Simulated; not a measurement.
The parent structure is LiF in the rock salt structure (space group Fm-3m, No. 225; a = 4.068 Å). Axes: x, y, z lie along the cube axes.

Now apply this change: biaxial strain +1.67 %, plane normal [111], relaxed out of plane (Cartesian); in-plane vectors clamped, the third vector and the atoms free.

Level of theory: PBE (PAW; 420 eV plane waves; spin-orbit coupling left out).

Problem. Give the band edges at the high-symmetry points of the new zone, measured from its valence-band maximum.

Solution. 
```tsv
point	valence edge (eV)	conduction edge (eV)
Γ	0.00	8.53
T	-0.34	10.36
H₂	-0.82	14.43
H₀	-0.82	14.43
L	-0.23	10.45
S₀	-0.70	14.13
S₂	-0.70	14.13
F	-0.93	14.22
```

The gap is 8.53 eV, direct at Γ.

Gaps are Kohn–Sham eigenvalue differences; semilocal functionals usually give less than the measured gap. Whether these cells are dynamically stable was not tested. k-point labels follow each cell's own Brillouin zone.
